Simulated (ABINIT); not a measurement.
**Worked example: self-consistent single point of Ta (Im-3m, 1 atom in the cell) in ABINIT**

Method: PBE, norm-conserving pseudopotentials (PseudoDojo nc-sr-05 PBE standard) (plane waves; ABINIT).

Input:

```
# Ta, PseudoDojo nc-sr-05 PBE standard
pp_dirpath "./"
pseudos "Ta.upf"
acell 2.8578838325 2.8578838325 2.8578838325 Angstrom
rprim
        -0.5773502692    0.5773502692    0.5773502692
         0.5773502692   -0.5773502692    0.5773502692
         0.5773502692    0.5773502692   -0.5773502692
natom 1
ntypat 1
znucl 73
typat 1
xred    0.0000000000    0.0000000000    0.0000000000
ecut 58 Ry
occopt 3
tsmear 0.05 eV
nband 12
kptopt 1
ngkpt 14 14 14
nshiftk 1
shiftk 0 0 0
nstep 100
tolvrs 1.0e-11
prtwf 0
prtden 0
enunit 1
```

Output, abridged:

```
 Symmetries : space group Im -3 m (#229); Bravais cI (body-center cubic)

 -outvars: echo values of preprocessed input variables --------
            acell      5.4006177630E+00  5.4006177630E+00  5.4006177630E+00 Bohr
             ecut      2.90000000E+01 Hartree
           enunit           1
              ixc     -101130
         kptrlatt       14    0    0      0   14    0      0    0   14
          kptrlen      7.56086487E+01
            natom           1
            nband          12
            ngfft          30      30      30
             nkpt         104
            nstep         100
             nsym          48
           ntypat           1
           occopt           3
            rprim     -5.7735026920E-01  5.7735026920E-01  5.7735026920E-01
                       5.7735026920E-01 -5.7735026920E-01  5.7735026920E-01
                       5.7735026920E-01  5.7735026920E-01 -5.7735026920E-01
          spgroup         229
           tolvrs      1.00000000E-11
           tsmear      1.83746627E-03 Hartree
            typat      1
            znucl       73.00000

== DATASET  1 ==================================================================

 Real(R)+Recip(G) space primitive vectors, cartesian coordinates (Bohr,Bohr^-1):
 R(1)= -3.1180481  3.1180481  3.1180481  G(1)=  0.0000000  0.1603567  0.1603567
 R(2)=  3.1180481 -3.1180481  3.1180481  G(2)=  0.1603567  0.0000000  0.1603567
 R(3)=  3.1180481  3.1180481 -3.1180481  G(3)=  0.1603567  0.1603567  0.0000000
 Unit cell volume ucvol=  1.2125745E+02 bohr^3
 Angles (23,13,12)=  1.09471221E+02  1.09471221E+02  1.09471221E+02 degrees

 getcut: wavevector=  0.0000  0.0000  0.0000  ngfft=  30  30  30
         ecut(hartree)=     29.000   => boxcut(ratio)=   2.29147

12 -101130 3 -1 1450                          pspcod,pspxc,lmax,lloc,mmax
     nproj     2     2     2     2

   2.81919944E+02                                ecore*ucvol(ha*bohr**3)

_setup2: Arith. and geom. avg. npw (full set) are     904.732     904.708

--- !BeginCycle
solver: {iscf: 7, nstep: 100, nline: 4, wfoptalg: 0, }
tolerances: {tolvrs: 1.00E-11, }
...

     iter   Etot(hartree)      deltaE(h)  residm     vres2
 ETOT  1  -65.083989316525    -6.508E+01 1.342E-01 1.859E+01
 ETOT  2  -65.103615650931    -1.963E-02 4.202E-02 1.304E+00
 ETOT  3  -65.103873672124    -2.580E-04 1.833E-03 1.286E-03
 ETOT  4  -65.103873946716    -2.746E-07 1.858E-03 1.075E-05
 ETOT  5  -65.103873948684    -1.968E-09 2.004E-04 4.889E-08
 ETOT  6  -65.103873948692    -8.441E-12 5.730E-04 4.886E-11
 ETOT  7  -65.103873948691     1.080E-12 9.904E-05 1.425E-12

 At SCF step    7       vres2   =  1.43E-12 < tolvrs=  1.00E-11 =>converged.

 Cartesian components of stress tensor (hartree/bohr^3)
  sigma(1 1)= -1.19213514E-04  sigma(3 2)=  0.00000000E+00
  sigma(2 2)= -1.19213514E-04  sigma(3 1)=  0.00000000E+00
  sigma(3 3)= -1.19213514E-04  sigma(2 1)=  0.00000000E+00

 ----iterations are completed or convergence reached----

 reduced coordinates (array xred) for    1 atoms
       0.000000000000      0.000000000000      0.000000000000
 cartesian forces (eV/Angstrom) at end:
    1     -0.00000000000000    -0.00000000000000    -0.00000000000000
 frms,max,avg= 0.0000000E+00 0.0000000E+00   0.000E+00  0.000E+00  0.000E+00 e/A
 length scales=  5.400617763027  5.400617763027  5.400617763027 bohr
              =  2.857883832500  2.857883832500  2.857883832500 angstroms
 Fermi (or HOMO) energy (eV) =  13.63119   Average Vxc (eV)= -13.11117
 Eigenvalues (   eV  ) for nkpt= 104  k points:
 kpt#   1, nband= 12, wtk=  0.00036, kpt=  0.0000  0.0000  0.0000 (reduced coord)
 -53.50180  -19.41190  -19.41190  -19.41190    5.71777   14.37236   14.37236   14.37236
  17.65707   17.65707   28.24344   28.24344
 prteigrs : prtvol=0 or 1, do not print more k-points.

--- !EnergyTerms
comment             : Components of total free energy in Hartree
kinetic             :  1.71638040703415E+01
hartree             :  7.31085702291476E+00
xc                  : -1.48107976777622E+01
Ewald energy        : -4.93121361048281E+01
psp_core            :  2.32497008671473E+00
local_psp           : -3.24291409355275E+01
non_local_psp       :  4.64886894657568E+00
internal            : -6.51035745915712E+01
'-kT*entropy'       : -2.99357120197601E-04
total_energy        : -6.51038739486914E+01
total_energy_eV     : -1.77156650479090E+03
band_energy         : -6.19938439992965E+00
...

-Cartesian components of stress tensor (GPa)         [Pressure=  3.5074E+00 GPa]
- sigma(1 1)= -3.50738209E+00  sigma(3 2)=  0.00000000E+00
- sigma(2 2)= -3.50738209E+00  sigma(3 1)=  0.00000000E+00
- sigma(3 3)= -3.50738209E+00  sigma(2 1)=  0.00000000E+00

 Calculation completed.
```

The run converged in 7 iterations.

The starting cell has typed, rounded lattice constants, without a prior relaxation at this level. Spin polarisation is off. With a pressure of about 4 GPa the cell is away from its equilibrium volume at this level.

Cost on one core of a shared machine: roughly 40 s.
